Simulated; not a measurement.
Checking a run of the unnamed code on FeO (Cc, 8 atoms in the cell). The aim is a self-consistent single point with DFT, LDA (PW92), plane waves, PAW files made with PBE.

Cell that was meant: a = 3.4138 Å, b = 3.4138 Å, c = 10.5359 Å, α = 90.15°, β = 90.15°, γ = 119.71°.

Part of the input:

Unnamed-code input:
```yaml
    - { symbol: O, position: [0.015100, 0.006840, 0.524260] }
    - { symbol: O, position: [0.006840, 0.015100, 0.024260] }
kpoints:
  mp_grid: { grid: [1, 1, 1] }
hamiltonian:
  xc: lda
  pseudopotentials: { paw: { folder: ./paw }, kind: paw }
```

Output (repeated stretches shortened):

```
WARN basis.ecutwfc = 420 eV, the default
WARN dft: RAYON_NUM_THREADS=1 ignored (pool sized by the plan → 1); use --threads N
   [... lines left out ...]
PAW frozen core: O, regenerated for the run's functional, and the local potential with it
Initial density: superposition of atomic densities (chi_scale 0.1, normalization cell, long waves kept (reshape's long-wave potential 0.01 eV rms))
Starting moments: Σ|m| = 16 μB on 4 of 8 sites
Initial wavefunctions: pseudopotential atomic-orbital guess
Eigensolver: davidson
Functional: x = slater, c = lda
SCF iter   1: F=—  HF=-19886.138599 eV  |F-HF|=—  |Δ(HF+E_count)|=         —  Δρ=1.85e-1 (↑1.00e-1 ↓1.85e-1)  dr2=2.47e1  dr2_m=1.49e1  M=9.933 μB ∫|m|=10.108 μB  β_m=0.30  ethr=3.10e-3  ⟨swp⟩=7.0  Hψ=455  notcnv=0  defer=1
Mixer restart at iter 1: flushing history
all-band conjugate gradients solve this SCF's bands
preconditioner: auto → Resta (q_TF=auto, 2.642 Å⁻¹)
   [... lines left out ...]
SCF iter  18: F=—  HF=-19888.494469 eV  |F-HF|=—  |Δ(HF+E_count)|=   2.98e-9  Δρ=9.52e-6 (↑8.23e-7 ↓9.52e-6)  dr2=1.45e-7  dr2_m=1.94e-8  M=17.998 μB ∫|m|=18.009 μB  β_m=0.87  ethr=4.46e-11  ⟨swp⟩=1.5  Hψ=147  notcnv=0  defer=12
SCF iter  19: F=-19888.494469 eV  HF=-19888.494469 eV  |F-HF|=2.27e-9  |Δ(HF+E_count)|=   3.39e-9  Δρ=1.34e-6 (↑1.99e-7 ↓1.34e-6)  dr2=2.64e-9  dr2_m=3.99e-10  M=17.998 μB ∫|m|=18.009 μB  ethr=4.46e-11  ⟨swp⟩=8.5  Hψ=524  notcnv=0
SCF 1 converged in 19 iterations: F = -19888.494469 eV  dr2 = 2.64e-9
WARN: an SCF from antiferromagnetic starting moments (-4.00, -4.00, 4.00, 4.00, 0.00, 0.00, 0.00, 0.00 Bohr magnetons, atom by atom) was not made, by what the …
   [... lines left out ...]
Absolute magnetization: 18.0090 μB (∫|ρ↑−ρ↓|, with the PAW one-centre terms)
Free energy (F): -19888.494469 eV
Fermi energy:    9.325126 eV
   [... lines left out ...]
  atom   8  O     -0.06944063    -0.11859572     0.11690160
--- Stress (GPa, compression-positive) ---
       -4.312189      -0.000000      -0.892220
       -0.000000      -4.272693      -0.000000
       -0.892220      -0.000000      -7.355314
  P = ⅓ Tr σ = -5.3134 GPa (-53.134 kbar)
  The stress holds the Pulay correction. Without it, at fixed plane waves, as pw.x and ABINIT print it: P = -5.7614 GPa
```

Task: Can these results be used? Check the input.

Result: The run is not sound. The fault is a single k-point for a small cell that is metallic in this ferromagnetic LDA state. One k-point cannot sample the Fermi surface of a small cell. To fix it, use a converged k-point mesh. The run converged in 19 iterations without an error; against the sound input the free energy goes up by 862 meV/atom, the pressure goes from -20.63 to -5.31 GPa, the largest force goes from 0.281 to 0.357 eV/Å and the size of the net moment goes from 2.00 to 2.25 μB/atom.

An input that runs soundly differs in these lines (not the only fix; some lines may just follow from the change or write a value another way):
```diff
-  mp_grid: { grid: [1, 1, 1] }
+  mp_grid: { grid: [6, 6, 2] }
```

With that input, the run converged in 15 iterations: free energy E − TS (on the zero of these files) -19895.3934 eV; Fermi level (on the code's own zero) 9.36 eV; pressure -20.63 GPa; largest force (vector length) 0.281 eV/Å; size of the cell's spin moment 16.03 μB (DFT, LDA (PW92), plane waves, PAW files made with PBE).

On the sound input: the starting cell comes from a database of computed structures (which also holds hypothetical and non-ambient phases and stackings), without a prior relaxation at this level. The cell is not the rock-salt phase of FeO. The magnetic order is ferromagnetic, as in the typed start; antiferromagnetic orders were not tried. Real rock-salt FeO is an antiferromagnetic insulator at low temperature, which plain LDA wrongly makes a metal. With a pressure of about -21 GPa the cell is away from its equilibrium volume at this level. The unnamed code's pressure includes its estimate of the finite-basis (Pulay) stress.
